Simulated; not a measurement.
The starting structures come from a database of crystals and need not be the phases stable at ambient conditions.

By PBEsol, the system below comes out a metal.

Crystal: TaCo₃ (Pm-3m, Cu3Au type, not sure to be the ambient phase, 4 atoms a cell, 11.9 Å³ an atom, -7 GPa at this level); planes in its conventional cell. The runs started ferromagnetic but lost their moments, so the values are for a non-magnetic state.

Computed with PBEsol (plane waves, PAW).

G/A = (e²/h) × open channels of both spins per area, as a mean over 0.1 eV about the Fermi level, without spin-orbit coupling, for the cells as given.

```csv
plane,area (Å²),G/A (10¹⁵ S/m²)
(001),13.1,0.79
(111),22.7,…
(110),18.6,…
```

Question: Some entries are withheld; supply them.

Answer: 
- (111), G/A (10¹⁵ S/m²): 0.78
- (110), G/A (10¹⁵ S/m²): 0.77
